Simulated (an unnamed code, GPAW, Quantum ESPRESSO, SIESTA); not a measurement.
YCo2Ge2 (I4/mmm, 5 atoms in the cell) computed with different codes at matched settings

Self-consistent single point.

```yaml
crystal:
  lattice:
    - [-1.97187, 1.97187, 5.04209]
    - [1.97187, -1.97187, 5.04209]
    - [1.97187, 1.97187, -5.04209]
  atoms:
    - { symbol: Y, position: [0.00000, 0.00000, 0.00000] }
    - { symbol: Co, position: [0.75000, 0.25000, 0.50000] }
    - { symbol: Co, position: [0.25000, 0.75000, 0.50000] }
    - { symbol: Ge, position: [0.62888, 0.62888, 0.00000] }
    - { symbol: Ge, position: [0.37112, 0.37112, 0.00000] }
```

Shared settings, as the unnamed code writes them: kpoints.mp_grid.grid = 3 3 3; scf.occupations.method = gaussian; scf.occupations.width = 0.2 eV. Potentials and cutoffs stand in the table.

```csv
code,model,pressure (GPa),largest force (eV/Å),cutoff
unnamed code,"LDA (PW92), PAW files made with PBE",-7.74,0.471,default
Quantum ESPRESSO,"LDA (PZ), PSlibrary ultrasoft (LDA) pseudopotentials",-6.62,0.328,55 Ry
GPAW,"LDA (Perdew-Wang 92), GPAW PAW datasets LDA (gpaw-data 1.0.1)",-7.28,0.432,850 eV
SIESTA,"LDA PW92, numerical atomic orbitals DZP, PseudoDojo LDA standard norm-conserving potentials (rewritten from UPF to PSML)",-6.39,0.441,grid 300 Ry
```

On the unnamed code's run: spin polarisation is off.

The spread over the programs that give each value: pressure within 1.35 GPa; largest force within 0.143 eV/Å.

SIESTA uses small atom-centred bases, whose incompleteness enters pressures, forces and empty levels differently from a plane-wave cutoff. The unnamed code's pressure is given at a fixed set of plane waves, as the other plane-wave codes print theirs; with its correction for the finite basis it is -7.67 GPa. The same LDA comes in different parametrisations, which differ slightly. In the force vectors, Quantum ESPRESSO (by 0.104) lies more than 0.08 eV/Å from the median of the plane-wave programs.

On the base mesh (7 7 7) the same programs gave: the unnamed code pressure -7.84 GPa; Quantum ESPRESSO pressure -6.72 GPa; GPAW pressure -7.39 GPa; SIESTA pressure -6.74 GPa. The largest force is far from converged at 3 3 3: on the 7 7 7 mesh it falls to 0.220 eV/Å in the unnamed code and 0.171 eV/Å in GPAW, so the forces in the table hold for the coarse mesh only.

The starting cell comes from a database of computed structures (which also holds hypothetical and non-ambient phases and stackings), without a prior relaxation at this level. Its lattice was rescaled by a random factor within 2.5 % of one.

Left out of this page: CP2K (on another mesh); Elk (not drawn, or without a comparable value); FLEUR (with a known weakness of the program).

Keys are those of the unnamed code.
